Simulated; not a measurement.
```xyz
72
Lattice="9.9764 0.0000 0.0000 -4.9882 8.6456 -0.0001 0.0000 -0.0001 10.7346" Properties=species:S:1:pos:R:3 pbc="T T T"
Zn     0.0534     1.9595    -0.1095
Zn     0.1803     2.0252     5.1607
Zn    -1.6627     4.8434     0.0547
Zn    -1.6627     4.8050     5.3347
Zn    -3.3218     7.6552     0.0526
Zn    -3.3252     7.6936     5.3465
Zn     3.3255     1.9557     0.0473
Zn     3.3255     1.9067     5.3719
Zn     1.6931     4.8147     0.0385
Zn     1.6605     4.7898     5.3807
Zn    -0.0037     7.6552     0.0526
Zn    -0.0003     7.6936     5.3465
Zn     6.5976     1.9595    -0.1095
Zn     6.4706     2.0252     5.1607
Zn     4.9578     4.8147     0.0385
Zn     4.9904     4.7898     5.3807
Zn     3.3255     7.5877    -0.0315
Zn     3.3255     7.4782     5.4570
Zn     1.6673     0.9595     2.6120
Zn     1.8535     0.8236     8.1623
Zn     0.0098     3.8568     2.6110
Zn    -0.0071     4.0972     8.1470
Zn    -1.6627     6.7329     2.7202
Zn    -1.6627     6.7447     8.0714
Zn     4.9837     0.9595     2.6120
Zn     4.7975     0.8236     8.1623
Zn     3.3255     3.8479     2.7180
Zn     3.3255     3.8283     8.0477
Zn     1.6785     6.7258     2.7104
Zn     1.6208     6.7086     8.0719
Zn     8.3137     0.9541     2.2398
Zn     8.3137     0.7158     8.2146
Zn     6.6411     3.8568     2.6110
Zn     6.6581     4.0972     8.1470
Zn     4.9725     6.7258     2.7104
Zn     5.0301     6.7086     8.0719
O      0.0566     1.9626     1.9051
S      0.0622     1.9511     7.4388
O     -1.6627     4.8261     2.0512
O     -1.6627     4.8974     7.3750
O     -3.3325     7.6650     2.0585
O     -3.3035     7.6403     7.3869
O      3.3255     1.9515     2.0412
O      3.3255     1.9161     7.3954
O      1.6884     4.8144     2.0443
O      1.6937     4.8378     7.4016
O      0.0070     7.6650     2.0585
O     -0.0220     7.6403     7.3869
O      6.5943     1.9626     1.9051
S      6.5887     1.9511     7.4388
O      4.9626     4.8144     2.0443
O      4.9572     4.8378     7.4016
O      3.3255     7.5967     1.9483
O      3.3255     7.5438     7.4624
O      1.7462     0.9341     4.6269
O      1.7194     0.9185    10.1548
O      0.0210     3.9263     4.6314
O      0.0013     3.9222    10.1431
O     -1.6627     6.7310     4.7271
O     -1.6627     6.7354    10.0950
O      4.9047     0.9341     4.6269
O      4.9315     0.9185    10.1548
O      3.3255     3.8319     4.7465
O      3.3255     3.8467    10.0807
O      1.6357     6.6789     4.7331
O      1.6338     6.7129    10.0831
S      8.3137     0.8960     4.5124
O      8.3137     0.9185    10.2178
O      6.6300     3.9263     4.6314
O      6.6497     3.9222    10.1431
O      5.0152     6.6789     4.7331
O      5.0171     6.7129    10.0831
```

The mixing enthalpy is taken against the end members in the wurtzite type (which need not be the stable form of ZnS), relaxed in the same cell and mesh.

Level of theory: PBE (plane waves to 420 eV, PAW). Spin–orbit coupling is left out; PBE gaps are too small against experiment. Its k-point mesh 2×2×2, Fermi–Dirac width 0.01 eV.

### Question
Give the composition and order of this alloy cell, and its volume, bond lengths, mixing enthalpy and gap.

### Answer
A 72-atom cell of Zn(O,S) started in the wurtzite structure, site fractions O 0.917, S 0.083, short-range order +0.09 among the nearest mixed sites of the first mixed sublattice (0 is random, a negative value favours unlike neighbours), space group Cm at the end.
```
Property                                                                                                Value
----------------------------------------------------------  -------------------------------------------------
volume per atom                                                                                      12.86 Å³
O–Zn bonds (within 1.22 times the sum of covalent radii)        2.012 Å on average, from 1.967 to 2.048 (132)
S–Zn bonds (within 1.22 times the sum of covalent radii)         2.261 Å on average, from 2.237 to 2.282 (12)
mixing enthalpy per site of the mixed sublattice                                                       60 meV
departure of the mean lattice parameter from Vegard's line  under 0.15 %, inside the noise of the relaxations
PBE gap over the mesh and listed points off it                                                        0.49 eV
```
